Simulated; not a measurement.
```
CELL_PARAMETERS angstrom
     15.50000     0.00000     0.00000
      0.00000    14.00000     0.00000
      0.00000     0.00000     2.66252
ATOMIC_POSITIONS crystal
  Fe 0.36907 0.35509 0.00000
  Fe 0.36767 0.50000 0.50000
  Fe 0.36907 0.64491 0.00000
  Fe 0.50000 0.35347 0.50000
  Fe 0.50000 0.50000 0.00000
  Fe 0.50000 0.64653 0.50000
  Fe 0.63093 0.35509 0.00000
  Fe 0.63233 0.50000 0.50000
  Fe 0.63093 0.64491 0.00000
```

The numbers are results of PBE (plane waves to 420 eV, PAW), not measurements. Mesh 1×1×16. Collinear spin, started with parallel moments, and moments remain. Isolated but for its images some 11 Å away. A model structure. Symmetry and one short period hold its shape; lower forms weren't sought. No Hubbard term is applied. Fermi–Dirac width 0.05 eV. Buckling under compression is shut out by symmetry and the short period.

Say what this body is, and give its properties.

Bare Fe wire along [110], 9 atoms a period. An idealised model, cut from the bulk lattice.
```
Property                                                       Result
-----------------------------------------------  --------------------
largest distance between nuclei across the axis                5.74 Å
energy over the bulk Fe                                +1055 meV/atom
net spin moment                                     25.59 μB a period
PBE gap                                          none (under 0.01 eV)
work function (PBE)                                           4.16 eV
axial stiffness dF/dε                                           67 nN
```
